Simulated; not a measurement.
1T (CdI2-type) PtTe2: PBE at its full settings (plane-wave cutoff 520 eV, 18×18×12 k mesh (along the axes of the cell as run), Fermi–Dirac smearing 0.05 eV, scalar-relativistic PAW data made under PBE) and at cheaper ones, in a cell of 3 atoms with Γ-centred meshes.

```tsv
level and setting	lattice constant a (Å)	c axis length (Å)	bulk modulus B0 (GPa)
PBE	4.089	5.381	33.0
PBE (300 eV cutoff)	4.092	5.372	32.9
PBE (Γ point alone)	6.389	2.173	32.6
PBE (4×4×4 k mesh)	4.104	5.395	40.4
PBE (6×6×6 k mesh)	4.085	5.405	33.7
PBE (Fermi-Dirac smearing of 0.3 eV)	4.088	5.390	36.3
```

Largest shifts from the full settings: lattice constant a +56 % (PBE (Γ point alone)), against a difference of +1.56 % of the full result from the reference 4.026 Å (measured, temperature not stated, no zero-point or thermal correction; as tabulated in Pelayo et al. (2023), arXiv:2312.15371); lattice parameter c -60 % (PBE (Γ point alone)), against a difference of +3.06 % of the full result from the reference 5.221 Å (measured, temperature not stated, no zero-point or thermal correction; as tabulated in Pelayo et al. (2023), arXiv:2312.15371); bulk modulus +22 % (PBE (4×4×4 k mesh)).

With the Γ point alone the cell collapsed along c and spread in the plane, so it's no longer the layered 1T structure. That is an artefact of the missing k-points, and the closeness of its bulk modulus (32.6 GPa) to the full result is accidental.

The full settings aren't shown to be converged themselves.

Caveats: for a layered or molecular solid the relaxed cell lies over 5 % above the published volume, where the minimum can be shallow (PBE, PBE (300 eV cutoff), PBE (4×4×4 k mesh), PBE (6×6×6 k mesh), PBE (Fermi-Dirac smearing of 0.3 eV)); the cell comes from a level without a dispersion term, which matters for the spacing of layers, chains or molecules (PBE, PBE (300 eV cutoff), PBE (Γ point alone), PBE (4×4×4 k mesh), PBE (6×6×6 k mesh), PBE (Fermi-Dirac smearing of 0.3 eV)). The program's density-functional and Hartree–Fock values are scalar-relativistic unless marked +SOC, with PAW data made under PBE.

Run with cheap settings on purpose, which may leave them unconverged: PBE (300 eV cutoff), PBE (4×4×4 k mesh), PBE (6×6×6 k mesh), PBE (Fermi-Dirac smearing of 0.3 eV), PBE (Γ point alone).

The program is a code for electronic structure.
